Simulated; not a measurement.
Base system: LiNbO$_{2}$ (space group P6_3/mmc, No. 194; a = 2.892 Å, c = 10.393 Å).

Levels (PAW): PBEsol (420 eV, no spin-orbit coupling); PBEsol+SOC (420 eV, spin-orbit coupling included).

The geometry is relaxed with PBEsol.

| Property | Value |
|---|---|
| PBEsol band gap | 1.66 eV |
| PBEsol pressure | 0.00 GPa |
| PBEsol gap character | direct at Γ |

Q: What does PBEsol+SOC give at this geometry for the band gap, pressure and gap character?

A: The band gap drops by 0.05 eV, from 1.66 eV to 1.61 eV; the pressure stays 0.00 GPa; the gap character stays direct at Γ.

Single points use the geometry relaxed with PBEsol. Differences between runs with and without spin-orbit coupling are approximate. No phonon test of stability was made.
